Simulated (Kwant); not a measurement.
Model: Hückel tight-binding model, one pz orbital an atom, one spin, coherent transport at 0 K (Kwant). Conductance is in e²/h.

Device: π system c1ccc2cc3cc4ccccc4cc3cc2c1 between two chain leads. The π system is taken as planar. Atoms are numbered from 0 in the order of the SMILES. Site energies (eV, carbon 0): [0.0, 0.0, 0.0, 0.0, 0.0, 0.0, 0.0, 0.0, 0.0, 0.0, 0.0, 0.0, 0.0, 0.0, 0.0, 0.0, 0.0, 0.0]. Bonds (i, j, β in eV): (0,1,-3) (1,2,-3) (2,3,-3) (3,4,-3) (4,5,-3) (5,6,-3) (6,7,-3) (7,8,-3) (8,9,-3) (9,10,-3) (10,11,-3) (11,12,-3) (12,13,-3) (13,14,-3) (14,15,-3) (15,16,-3) (16,17,-3) (17,0,-3) (16,3,-3) (14,5,-3) (12,7,-3). Leads: chains of hopping −4.5 eV, joined by −0.9 eV to atoms 2 and 4.

Site energies and bond integrals are typed Hückel values.

Sweep values stay those of the base run.

One input was changed, with this effect: transmission at E = 0 < 1e-12 → 0.0092.

Q: Which change was it?
A) contacts moved from atoms [2, 4] to [0, 1]
B) contacts moved from atoms [2, 4] to [2, 6]
C) contacts moved from atoms [2, 4] to [0, 17]
D) contacts moved from atoms [2, 4] to [0, 8]
E) contacts moved from atoms [2, 4] to [0, 10]
F) contacts moved from atoms [2, 4] to [0, 2]

A: C, contacts moved from atoms [2, 4] to [0, 17]
